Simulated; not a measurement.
Level of theory: PBE with D3(BJ) dispersion (plane waves to 420 eV, PAW).

Host crystal: monolayer 1T SnS2, with a band gap (PBE, scalar-relativistic without spin-orbit coupling).

Plane-averaged electrostatic potential energy along the normal, in eV from the highest filled level, for NH3 on monolayer 1T SnS2, one in a 2x2 cell, started at the site 'top S':

```csv
z (Å),V (eV)
5.28,6.41
5.57,6.41
5.87,6.41
6.16,6.41
6.45,6.41
6.75,6.40
7.04,6.39
7.33,6.37
7.63,6.30
7.92,6.14
8.21,5.74
8.51,4.73
8.80,2.12
9.09,-1.83
9.39,-3.99
9.68,-4.87
9.97,-5.00
10.27,-4.53
10.56,-3.26
10.85,-1.33
11.15,-1.47
11.44,-3.44
11.73,-4.61
12.03,-5.02
12.32,-4.82
12.61,-3.86
12.91,-1.49
13.20,2.49
13.49,4.87
13.79,5.77
14.08,6.09
14.37,6.10
14.67,5.73
14.96,4.52
15.25,3.97
15.55,4.54
15.84,5.36
16.13,5.71
16.43,5.53
16.72,5.77
17.01,5.91
17.31,5.95
17.60,5.96
17.89,5.97
18.19,5.97
18.48,5.97
18.77,5.97
19.07,5.97
19.36,5.97
19.65,5.97
19.95,5.97
20.24,5.97
20.53,5.97
20.83,5.97
```

Set-up: 16 atoms; mesh 3x3x1; 0.01 eV smearing; dipole correction on; 1 atoms held, the rest relaxed; no symmetry held; no spin, no spin-orbit, no U. At the end no host atom lies within bonding distance. In D3-corrected PBE it is, or lies within 0.03 eV of, the lowest of the starts that converged.

**Question.** The surface cell has an area of 47.45 Å². What dipole along the normal does the step between the two vacuum levels imply?

**Answer.** the top vacuum level lies 0.44 eV below the bottom one; p = −ε₀ A ΔV (ε₀ = 0.005526 e/(V·Å)) gives 0.12 e·Å a cell.
